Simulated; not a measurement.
## AgInTe2: transverse stress against strain

AgInTe2 (chalcopyrite, I-42d, 35.056 Å³/atom and stress up to 0.01 GPa in the relaxed cell, c along z) under a strain ε along c (axis z), the other axes held. PBE in a plane-wave DFT program (PAW, default set), 420 eV, 7×7×7 Γ-centred mesh, Fermi-Dirac smearing 0.05 eV; ions are relaxed, or left where forces stay under 0.02 eV/Å, within the symmetry of each cell. Against the start cell, which lies near the measured one, the relaxed cell differs by 6.2 % in volume and 2.9 % in c; the values below rest on it. Stress is positive for a compressed cell.

Here s stands for strain and y for stress xx.

```
strain (%)  stress xx (GPa)
----------  ---------------
-3.00                     ?
-1.50                  0.50
-0.75                  0.25
0.00                   0.00
0.75                  -0.23
1.50                  -0.44
```

The 5 complete rows are fitted with a straight line, y against s. Means: s 0, y 0.016. About the means, the sum of products is -1.7700 and the sum of squares of s is 5.6250; the slope is their ratio. Least squares gives y = 0.016 - 0.3147·s. Residuals (row less fit): 0.012, -0.002, -0.016, -0.010, 0.016; standard error 0.016 (degrees of freedom: 3). The slope gives the elastic constant C13 = 31.5 ± 0.7 GPa (± standard error of the fit, which holds the terms cut off).

**Question.** What does the fit predict for y at s = -3.00, and how far is the calculated value from it?

**Answer.** y = 0.016 - 0.3147 × (-3.00) = 0.960 GPa. The calculation gives 1.05 GPa, 0.090 GPa above the prediction (6.0 % of the range of y in the table). The row lies outside the fitted rows, so this is an extrapolation. From the scatter of the fitted rows alone, a prediction at this place has a standard error of 0.027 GPa, so the miss is 3.3 times that.

A polynomial of degree 2 through the 8 other runs of the series gives 1.04 there, so most of the miss is curvature that the fit leaves out. This level leaves no gap over 0.05 eV at strain 0.75, 1.50 %. The start is a measured cell from the literature; how it stands against other phases or cation orders wasn't checked. Spin-orbit coupling is left out, which can shift these values for the heavy elements here. Rows are the converged runs of the series near zero and its far end; series whose fitted rows scatter by over a few per cent of the range, as at a crossing or softening among them, aren't shown in this form, nor equations of state whose B0' disagrees with the runs' pressures. Most that stay on the fit to the last digits aren't either.
